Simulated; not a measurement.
# BN: x(As) = 0.75, 8 atoms, R3m

Start from BN in the zinc blende structure (space group F-43m, No. 216; a = 3.606 Å).

The other end (x = 1) is BAs in the zinc blende structure (space group F-43m, No. 216): 13.55 Å³/atom, gap 1.08 eV.

Modification: As replaces 75.0 % of the N, ordered in a cell of 8 atoms (starting symmetry R3m) and fully relaxed.

The values are results of plane-wave PAW DFT at the PBEsol level (unnamed code 420 eV), scalar-relativistic without spin-orbit coupling, not measurements. Settings: 12×12×12 k-points, 0.05 eV Fermi–Dirac smearing, for the changed cell.

The volume per atom increases by 5.85 Å³ (5.86 Å³ → 11.71 Å³) and the density grows by 1.48 g/cm³ (3.52 g/cm³ → 5.00 g/cm³). The shortest interatomic distance shrinks by 0.005 Å (1.561 Å → 1.556 Å) and the band gap goes from 4.30 eV to zero. The mixing energy comes out as +0.48 eV/atom (to 0.01 eV only: unlike meshes or grids) and the deviation of the volume from the linear (Vegard-type) interpolation amounts to +0.7 %. The mean first-shell distances comes out as N–B 1.832 Å (end compound 1.561 Å), As–B 2.014 Å (end compound 2.065 Å).

Final structure:

```
B4As3N
1.0
    1.61029     0.92970    10.42741
   -1.61029     0.92970    10.42741
    0.00000    -1.85940    10.42741
N As B
1 3 4
Direct
  0.94033   0.94033   0.94033
  0.19270   0.19270   0.19270
  0.43717   0.43717   0.43717
  0.68177   0.68177   0.68177
  0.99007   0.99007   0.99007
  0.25793   0.25793   0.25793
  0.50284   0.50284   0.50284
  0.74719   0.74719   0.74719
```

These are small ordered cells, not random alloys; other orderings at the same x differ. Each relaxation kept the symmetry of its starting cell; stability was not tested. A zero or small gap at this level can be the functional's error rather than a property of the material.
